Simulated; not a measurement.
Step 3 of the relaxation of Si vacancy + H interstitial + H interstitial + H interstitial + H interstitial in alpha quartz, charge 0: positions (Å) and forces (eV/Å). Method: PBE, PAW (plane waves to 420 eV). 1×1×2 Γ-centred k-points, no spin polarisation. The relaxation began from host sites, with small random moves. Other starts of this defect can end lower.

```
165
Lattice="15.0634 0.0000 0.0000 -7.5317 13.0453 0.0000 0.0000 0.0000 11.0190" Properties=species:S:1:pos:R:3:forces:R:3 pbc="T T T"
Si    -1.2118     2.0635     1.8296   -0.1534    0.0180   -0.0429
Si     2.4115     0.0071     3.6954   -0.0321   -0.0613   -0.0285
Si     1.3052     2.2718     0.0095   -0.0241   -0.0127    0.0063
O     -1.0765     3.2349     2.9572    0.0331   -0.0399    0.0209
O      0.2311     1.7893     1.1332   -0.0127    0.0191    0.0219
O      1.4453     1.1149     4.3842    0.0159   -0.0260   -0.0177
O      0.8360     3.6611     4.7926   -0.0019    0.0118   -0.0125
O      3.3507     0.6913     2.5578    0.0339   -0.0216   -0.0020
O      2.7429     2.5356     0.7189    0.0181    0.0212   -0.0112
Si    -1.2096     2.1044     7.3216    0.1509    0.0926   -0.0353
Si     2.3864    -0.0027     9.1907    0.1200    0.0489   -0.0449
Si     1.3159     2.2848     5.5087    0.0022    0.0153   -0.0371
O     -1.0755     3.2581     8.4644   -0.0349   -0.0586   -0.0342
O      0.2329     1.8215     6.6247   -0.0738   -0.0057    0.0951
O      1.4350     1.1074     9.8981   -0.0096   -0.0552   -0.0152
O      0.8243     3.6523    10.3167   -0.0392    0.0095   -0.0198
O      3.3297     0.6944     8.0600    0.0438   -0.0292    0.0208
O      2.7490     2.5537     6.2232    0.0535   -0.0231    0.0079
Si    -3.7036     6.4213     1.8391   -0.0086    0.0289    0.0161
Si    -0.1172     4.3418     3.6638   -0.0269    0.0149   -0.0152
Si    -1.1922     6.6229     0.0034   -0.0173    0.0635    0.0233
O     -3.5866     7.5831     2.9746   -0.0100    0.0025   -0.0126
O     -2.2630     6.1566     1.1378    0.0313   -0.0225   -0.0093
O     -1.0647     5.4585     4.3715   -0.0089    0.0315    0.0045
O     -1.6876     8.0058     4.8114   -0.0029   -0.0327   -0.0033
O      0.8337     5.0305     2.5353   -0.0276   -0.0027   -0.0318
O      0.2466     6.8961     0.7076   -0.0146   -0.0058   -0.0214
Si    -3.7055     6.4189     7.3366    0.0146   -0.0065    0.0304
Si    -0.1174     4.3510     9.1841    0.0317    0.0176    0.0234
Si    -1.1936     6.6203     5.5053    0.0263    0.0120    0.0297
O     -3.5726     7.5799     8.4724   -0.0278   -0.0019    0.0096
O     -2.2642     6.1433     6.6362   -0.0276    0.0020   -0.0082
O     -1.0677     5.4667     9.8866   -0.0124   -0.0368    0.0367
O     -1.6769     8.0054    10.3187   -0.0027   -0.0163    0.0076
O      0.8301     5.0458     8.0590    0.0228   -0.0101    0.0053
O      0.2464     6.8940     6.2142   -0.0365   -0.0039   -0.0131
Si    -6.1368    10.7562     1.8688   -0.1246    0.1221   -0.2181
Si    -2.6384     8.6964     3.6833    0.0688    0.0084   -0.0018
Si    -3.6781    10.9706     0.0014   -0.1779   -0.0754    0.0602
O     -6.0573    11.9233     2.9940    0.0354    0.0425   -0.0145
O     -4.7081    10.4572     1.1537    0.1573    0.0233    0.1463
O     -3.5844     9.8135     4.3890   -0.0488   -0.0233    0.0081
O     -4.1852    12.3600     4.8329    0.0081    0.0401    0.0216
O     -1.6880     9.3888     2.5572   -0.0296    0.0058   -0.0146
O     -2.2490    11.2539     0.7080    0.0981    0.0677   -0.0300
Si    -6.2338    10.7638     7.3544    0.0354    0.0700   -0.0635
Si    -2.6221     8.6890     9.1852    0.0059   -0.0019   -0.0390
Si    -3.7125    10.9695     5.5289   -0.0189   -0.0231   -0.0036
O     -6.1052    11.9572     8.4555   -0.0563   -0.0923    0.1488
O     -4.7918    10.4883     6.6525    0.0164   -0.0074   -0.0026
O     -3.5689     9.8047     9.8908    0.0156    0.0012   -0.0792
O     -4.1971    12.3423    10.3168   -0.0480   -0.0072   -0.0325
O     -1.6761     9.3782     8.0540    0.0263    0.0040    0.0046
O     -2.2713    11.2352     6.2289   -0.0129   -0.0135    0.0032
Si     3.8269     2.0695     1.8401   -0.0727   -0.0067    0.0341
Si     7.4157     0.0021     3.6820    0.0158   -0.0073   -0.0418
Si     6.3283     2.2765    -0.0032   -0.0019   -0.0728    0.0329
O      3.9515     3.2337     2.9694    0.0214    0.0573    0.0257
O      5.2607     1.7989     1.1306    0.0201    0.0099   -0.0503
O      6.4621     1.1142     4.3862   -0.0125    0.0068    0.0060
O      5.8477     3.6627     4.8085   -0.0039   -0.0127    0.0006
O      8.3569     0.6904     2.5446   -0.0271   -0.0196    0.0456
O      7.7632     2.5416     0.7088   -0.0055    0.0477   -0.0355
Si     3.8196     2.0715     7.3524   -0.0394    0.0711   -0.0209
Si     7.4086     0.0030     9.1785    0.0633   -0.0315    0.1071
Si     6.3332     2.2811     5.5150   -0.0062   -0.0312    0.0101
O      3.9406     3.2375     8.4820   -0.0352   -0.0135    0.0212
O      5.2591     1.8098     6.6457    0.0248   -0.0248   -0.0129
O      6.4532     1.1096     9.8872   -0.0137    0.0373   -0.0314
O      5.8399     3.6552    10.3112    0.0129    0.0383    0.0112
O      8.3669     0.6913     8.0584   -0.0134    0.0387   -0.0459
O      7.7735     2.5432     6.2200   -0.0118    0.0246    0.0136
Si     1.3121     6.4185     1.8399    0.0381   -0.0605   -0.0333
Si     4.8973     4.3495     3.6775    0.0620   -0.0380   -0.0351
Si     3.8280     6.6275     0.0050   -0.0286   -0.0465   -0.0185
O      1.4249     7.5745     2.9781    0.0246    0.0481    0.0253
O      2.7535     6.1530     1.1318    0.0305    0.0402    0.0257
O      3.9387     5.4555     4.3785   -0.0409   -0.0161   -0.0225
O      3.3188     7.9922     4.8153   -0.0080    0.0621    0.0177
O      5.8446     5.0450     2.5490   -0.0353    0.0217    0.0122
O      5.2740     6.8974     0.7031   -0.0326    0.0347    0.0169
Si     1.3156     6.4229     7.3486    0.0033   -0.0341    0.0084
Si     4.8956     4.3488     9.1807    0.0313   -0.0191    0.0060
Si     3.8152     6.6148     5.5135    0.0175   -0.0447   -0.0371
O      1.4514     7.5880     8.4776    0.0387    0.0474   -0.0043
O      2.7543     6.1343     6.6485   -0.0014    0.0270    0.0187
O      3.9533     5.4672     9.8892   -0.0216    0.0210    0.0113
O      3.3440     8.0139    10.3214    0.0386    0.0392   -0.0051
O      5.8390     5.0283     8.0430    0.0126   -0.0323   -0.0384
O      5.2632     6.8816     6.1978    0.0227   -0.0113    0.0012
Si    -1.1988    10.7678     1.8533   -0.0295    0.0223   -0.0718
Si     2.3752     8.6866     3.6875   -0.0724   -0.0496    0.0653
Si     1.2785    10.9658    -0.0047    0.1271    0.0244    0.1158
O     -1.0717    11.9368     2.9768    0.0117   -0.0066    0.0390
O      0.2271    10.4852     1.1335   -0.1095   -0.0850    0.0517
O      1.4245     9.8032     4.3865   -0.0067   -0.0139    0.0148
O      0.8314    12.3524     4.8089   -0.0204    0.0030    0.0125
O      3.3260     9.3785     2.5686    0.0596    0.0112   -0.1484
O      2.6927    11.2286     0.7401    0.1209    0.0985   -0.0891
Si    -1.1948    10.7612     7.3526    0.0102    0.0556    0.0277
Si     2.3997     8.7051     9.1841   -0.1043   -0.0456    0.0261
Si     1.3148    10.9704     5.5167    0.0075    0.0397    0.0027
O     -1.0717    11.9320     8.4784   -0.0405   -0.0309   -0.0259
O      0.2463    10.4996     6.6517    0.0195   -0.0025   -0.0282
O      1.4301     9.8068     9.8860    0.0257   -0.0816   -0.0935
O      0.8154    12.3539    10.3168   -0.0815    0.0558   -0.0832
O      3.3504     9.4005     8.0628    0.0161    0.1236    0.0489
O      2.7569    11.2386     6.2150   -0.0117   -0.0152    0.0428
Si     8.8365     2.0718     1.8372    0.0047   -0.0513   -0.0196
Si    12.4073    -0.0085     3.6754   -0.0589    0.3037    0.0233
Si    11.3381     2.2983    -0.0011    0.0963   -0.0841   -0.0382
O      8.9647     3.2351     2.9661   -0.0208    0.0608    0.0090
O     10.2711     1.8056     1.1242    0.0301    0.0215   -0.0021
O     11.4719     1.1200     4.3822    0.0181   -0.0069    0.0571
O     10.8580     3.6699     4.7974    0.0245   -0.0534    0.0452
O     13.3224     0.6921     2.5237    0.1507   -0.0616    0.0522
O     12.7827     2.5499     0.6978    0.0522    0.0292    0.0276
Si     8.8487     2.0751     7.3498   -0.0173   -0.0193    0.0214
Si    12.4174     0.0740     9.1638    0.3272   -0.1322   -0.3756
Si    11.3509     2.2921     5.5034   -0.0481   -0.0363   -0.0369
O      8.9716     3.2382     8.4821   -0.0210   -0.0305   -0.0207
O     10.2865     1.8145     6.6417    0.0486    0.0134   -0.0129
O     11.4385     1.1625     9.8535   -0.1620    0.0310    0.0730
O     10.8648     3.6863    10.3223    0.0131    0.0473    0.0474
O     13.3535     0.7300     8.0039   -0.0725   -0.0251   -0.1279
O     12.7929     2.5871     6.1887    0.0063    0.0705   -0.0142
Si     6.3401     6.4228     1.8441    0.0528   -0.0563   -0.0383
Si     9.9153     4.3520     3.6637    0.0225    0.0124    0.0362
Si     8.8505     6.6011     0.0133   -0.1736    0.0997   -0.1197
O      6.4759     7.5946     2.9630    0.0213    0.0610   -0.0308
O      7.7802     6.1332     1.1456   -0.0009   -0.0532    0.0585
O      8.9684     5.4640     4.3722   -0.0628    0.0420   -0.0439
O      8.3571     8.0095     4.8136   -0.0822    0.0500   -0.0254
O     10.8673     5.0413     2.5379   -0.0130   -0.0436   -0.0212
O     10.2913     6.8884     0.7016    0.0079    0.0279    0.0074
Si     6.3309     6.4010     7.3271    0.0303   -0.0326    0.0115
Si     9.9241     4.3554     9.1774   -0.0250   -0.0480    0.0063
Si     8.8405     6.6236     5.5065    0.1015   -0.0224   -0.0100
O      6.4536     7.5660     8.4499   -0.0246   -0.1483   -0.0683
O      7.7774     6.1307     6.6360   -0.0479    0.0003   -0.0126
O      8.9656     5.4580     9.8837   -0.0143   -0.0222   -0.0006
O      8.3180     7.9626    10.3227    0.3070   -0.0045    0.1001
O     10.8654     5.0391     8.0413    0.0243    0.0226   -0.0133
O     10.2829     6.8943     6.2103    0.0038    0.0077    0.0106
Si     3.7682    10.7705     1.8602    0.0679    0.0937    0.3018
Si     7.4313     8.7102     3.6652    0.0261   -0.1698    0.1168
O      3.8858    11.9526     2.9870   -0.0354   -0.2382   -0.1667
O      5.2296    10.5044     1.1604   -0.1551   -0.0734    0.0323
O      6.4623     9.8110     4.3667    0.0774    0.0004   -0.0569
O      5.8333    12.3482     4.7960    0.0468   -0.0415   -0.0084
O      8.4245     9.3721     2.5572   -0.1367   -0.0802    0.0975
O      7.8738    11.2554     0.7096    0.3088    0.1854    0.3476
Si     3.8314    10.7882     7.3566    0.0681   -0.0339   -0.1359
Si     7.3999     8.6585     9.1808   -0.2312   -0.3834    0.0551
Si     6.3276    10.9683     5.5032   -0.0025    0.0589    0.0404
O      3.9664    11.9800     8.4522   -0.0884   -0.1317    0.1427
O      5.2627    10.4940     6.6373   -0.0704    0.0008    0.0238
O      6.4695     9.7684     9.8967   -0.5950    0.5858    0.7442
O      5.8578    12.5644    10.3300   -0.0739   -0.0694    0.7323
O      8.3392     9.3965     8.0865    0.1211    0.1605   -0.0922
O      7.7644    11.2351     6.2187   -0.0157   -0.0276   -0.0437
H      6.7136    12.1068    -0.7486   -0.1121    0.2761   -0.3484
H      5.6550    11.3398     0.8654   -0.0364   -0.0001   -0.0427
H      7.5686    10.5112     0.1585   -0.1499   -0.2064   -0.3510
H      5.8138     9.7060    -0.3589    0.5579   -0.2054   -0.7068
```

The cell's energy here lies 0.26 eV above the relaxed end, reached after 10 steps.
